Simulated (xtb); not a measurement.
xtb 6.7.1, GFN2-xTB: Ti(Br)2(NMe2)2 (C[N](C)[Ti]([Br])([Br])[N](C)C), 21 atoms. The geometry is a generated start, not checked to be a minimum at this level.

```
Item                      Result
-----------------  -------------
run flags                 --grad
method                  GFN2-xTB
--acc                1 (default)
--etemp (K)        300 (default)
basis functions               66
valence electrons             56
```

```xyz
21

Ti     1.0419     0.3557     0.1402
Br     2.6840     0.7772    -1.5388
Br     2.0818     0.7523     2.2495
N     -0.3844     1.4432    -0.0891
C     -0.8539     1.7702    -1.4178
C     -1.0915     2.1731     0.9376
H     -1.9408     1.6123    -1.5002
H     -0.6510     2.8269    -1.6603
H     -0.3546     1.1344    -2.1614
H     -0.9444     3.2597     0.8223
H     -2.1738     1.9759     0.8835
H     -0.7355     1.8726     1.9301
N      0.4973    -1.3723     0.0715
C     -0.8051    -1.9887     0.0154
C      1.5567    -2.3369     0.2856
H     -0.8432    -2.7567    -0.7738
H     -1.0482    -2.4789     0.9738
H     -1.5634    -1.2288    -0.1963
H      1.4145    -2.8749     1.2405
H      1.5748    -3.0837    -0.5259
H      2.5389    -1.8326     0.3136
```

Charge 0 and multiplicity 1 are set for this test and not shown to be the ground state.

One run each on 1 thread. Values of broydamp tried: 0.02, 0.05, 0.1, 0.2, 0.4 (default), 0.6, 0.8, 1.

**Question.** Predict the course of the SCC iterations along this series.

**Answer.** Fewest SCC iterations, within one of each other: 0.4 (default) with 17, 0.6 with 16, 0.8 with 17. The count rises to 29 at 0.02. All converge to one solution.

```json
[
 {"broydamp": "0.02", "SCC iterations": "29", "end": "same solution"},
 {"broydamp": "0.05", "SCC iterations": "23", "end": "same solution"},
 {"broydamp": "0.1", "SCC iterations": "21", "end": "same solution"},
 {"broydamp": "0.2", "SCC iterations": "18", "end": "same solution"},
 {"broydamp": "0.4 (default)", "SCC iterations": "17", "end": "same solution"},
 {"broydamp": "0.6", "SCC iterations": "16", "end": "same solution"},
 {"broydamp": "0.8", "SCC iterations": "17", "end": "same solution"},
 {"broydamp": "1", "SCC iterations": "21", "end": "same solution"}
]
```
